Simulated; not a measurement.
Base system: HgF$_{2}$ in the fluorite structure (space group Fm-3m, No. 225).

```
HgF2
1.0
    0.00000     2.76938     2.76938
    2.76938     0.00000     2.76938
    2.76938     2.76938     0.00000
Hg F
1 2
Cartesian
  0.00000   0.00000   0.00000
  1.38469   1.38469   1.38469
  4.15407   4.15407   4.15407
```

Cartesian axes are those of the cell as printed.

Calculations: plane-wave PAW DFT at the PBEsol level (unnamed code 420 eV), no spin-orbit coupling.

Strains are applied to the cell and any free atomic positions relax.

One change was made to it. Results:

The band gap shrinks by 0.05 eV (0.80 eV → 0.75 eV); the shortest interatomic distance decreases by 0.022 Å to 2.376 Å; the valence-band top at Γ (three highest levels, from the VBM) becomes 0.00, -0.08, -0.13 eV (base: 0.00, 0.00, 0.00 eV).

What was done to the base?
A. tensor shear ε_xy = +0.86 %
B. tensor shear ε_xy = +0.57 %
C. tensor shear ε_xy = +1.43 %
D. tensor shear ε_xy = +0.29 %

C, tensor shear ε_xy = +1.43 %. For comparison, the valence-band top at Γ in the other runs: tensor shear ε_xy = +0.86 % gives 0.00, -0.05, -0.08 eV; tensor shear ε_xy = +0.57 % gives 0.00, -0.03, -0.05 eV; tensor shear ε_xy = +0.29 % gives 0.00, -0.01, -0.03 eV.

With Hg present, leaving out spin-orbit coupling can change the band edges. No phonon test of stability was made.
